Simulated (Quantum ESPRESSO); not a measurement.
## Relaxation of the atoms of AgF2 (P2_1/c, 6 atoms in the cell) at several settings

```
AgF2
1.0
    3.68139     0.00000     0.00000
    0.00000     5.18939     0.00000
   -3.53063     0.00000     4.62081
Ag F
2 4
Direct
  0.00000   0.50000   0.50000
  0.00000   0.00000   0.00000
  0.76615   0.20661   0.19731
  0.23385   0.79339   0.80269
  0.23385   0.70661   0.30269
  0.76615   0.29339   0.69731
```

Base: PBEsol, GBRV 1.5 ultrasoft (PBESOL) pseudopotentials (Quantum ESPRESSO 7.5). Its settings: ecutwfc = 40 Ry; ecutrho = 320 Ry; occupations = smearing; smearing = fermi-dirac; degauss = 0.0036749 Ry; potentials = {Ag: ag_pbesol_v1.4.uspp.F.UPF, F: f_pbesol_v1.4.uspp.F.UPF}; K_POINTS = automatic 7 4 4 0 0 0; conv_thr = 1e-09 Ry. Starting volume 14.71 Å³ per atom.

Each line gives the change from the base single point and the result:

- atoms moved at random; calculation: scf → relax; tprnfor: true → default; tstress: true → default; conv_thr: 1e-09 Ry → 7.3e-05 Ry; forc_conv_thr: default → 0.0012 Ry/bohr: largest force (vector length) 0.031 eV/Å; relaxation steps 12; free energy against the base single point 0.0 meV/atom. The code warned that the SCF correction was large compared to the forces and advised a smaller conv_thr.
- atoms moved at random; calculation: scf → relax; tprnfor: true → default; tstress: true → default; forc_conv_thr: default → 0.0039 Ry/bohr: largest force (vector length) 0.108 eV/Å; relaxation steps 7; free energy against the base single point 0.3 meV/atom.

The starting cell comes from a database of computed structures (which also holds hypothetical and non-ambient phases and stackings), without a prior relaxation at this level. All runs are without spin polarisation, although Ag(II) is d9 and real AgF2 is antiferromagnetic, so energies, forces and bands are those of a non-magnetic state. The run gives no clean gap (levels at the Fermi energy touch, overlap or are partly filled at this smearing), which alone does not show that the compound is a metal.

Left out of this page: 1 run of the series stopped by limits of time or memory.
